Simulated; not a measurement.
# Point defect O interstitial started as a split pair with O in rock-salt MgO

These are PBE, PAW (plane waves to 420 eV) values and carry that method's errors. The supercell holds 64 host sites (2×2×2 repeats of the unit cell), with a 2×2×2 shifted k-point sampling for the final energies. Site at the start: split with O. A cell of this size leaves errors of a few tenths of an eV. PBE underestimates the host's gap, which shifts levels and can delocalise carriers. Spin–orbit coupling is left out. Each state is the lowest found from its start.

Formation energies E_f are those of the neutral cell. Chemical conditions: Mg-rich (Δμ(O) = -5.37 eV; only phases computed here count, gases as isolated molecules at 0 K); O-rich (Δμ(O) = 0.00 eV; only phases computed here count, gases as isolated molecules at 0 K). Reference phases: O: O2 molecule in a box.

The name describes the start; the neighbours show where the added atom ended. For charges 0 and −1, the largest move leaves out the two O atoms that share one lattice site, which sit about 0.72 Å (charge 0) and 0.95 Å (charge −1) from it.

```csv
charge,moment (μB),point group,largest move off a lattice site (Å),neighbours of the added atom at the end (Å),"E_f, Mg-rich (eV)","E_f, O-rich (eV)",above the lowest spin state (eV)
+1,3.0,Td,0.27,"Mg 2.00, Mg 2.00, Mg 2.00, Mg 2.00, O 2.11, O 2.11, O 2.11, O 2.11 (the shell may go on)",–,–,0.00
0,not spin-polarised,D3d,0.14,"O 1.43, Mg 1.94, Mg 1.94, Mg 1.94, O 2.56, O 2.56, O 2.56",7.85,2.48,0.00
0,0.0,D3d,0.14,"O 1.43, Mg 1.94, Mg 1.94, Mg 1.94, O 2.56, O 2.56, O 2.56",7.85,2.48,0.00
−1,1.0,D3d,0.19,"Mg 1.86, Mg 1.86, Mg 1.86, O 1.91, O 2.48, O 2.48, O 2.48",–,–,0.00
−2,not spin-polarised,Td,0.47,"Mg 1.85, Mg 1.85, Mg 1.85, Mg 1.85",–,–,0.00
```

Point groups are those of the whole cell at tolerances of 0.03 and 0.1 Å ("near" where only the looser one holds); none is given for unsettled states.

Starting moments that weren't kept: charge +1 began with 1 μB and ended with 3.0; charge 0 began with 2 μB and ended with 0.0.

For charges +1, −1 and −2 only one starting moment was run, so the 0.00 in their last column compares no spin states. The +1 state has three unpaired electrons and no short O–O bond. A doublet with a bound, superoxide-like O–O pair wasn't reached and may lie lower, so this row shouldn't be taken as the ground state.

No other site or start that was run ended lower by more than 0.1 eV.
